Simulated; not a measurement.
ZnSe in the zinc blende type, held in plane at the (110) lattices named and relaxed along the normal at PBE; compressive side. Left out are strains over 5 %, unequal in-plane strains and gaps under 0.1 eV.

Values marked by level come from PBE (plane waves to 420 eV, PAW); HSE06 with spin-orbit coupling (plane waves to 420 eV, PAW). Geometries and values that name no level are of the first. Values not marked SOC have no spin–orbit coupling. HSE06 ran on meshes of its own (4×3×4); its edges and gaps are taken over the mesh and over extra points off it, mostly where PBE has its edges.

| in-plane lattice of | in-plane strain (%) | HSE06+SOC gap (eV) |
|---|---|---|
| AlP | -3.910 | 2.13 |
| GaAs -2 % | -1.750 | 2.15 |
| BeTe | -1.200 | 2.15 |
| MgS | -0.6000 | 2.13 |
| AlAs | -0.06000 | 2.12 |

Task: Does y = a + b x describe these rows, with x the second column and y the third?

Result: No. With growing compression the gap rises from 2.12 to 2.15 eV, then falls back to 2.13 eV at the largest strain, and a straight line can't follow such a turn. The change is small throughout: the values span only 0.03 eV.
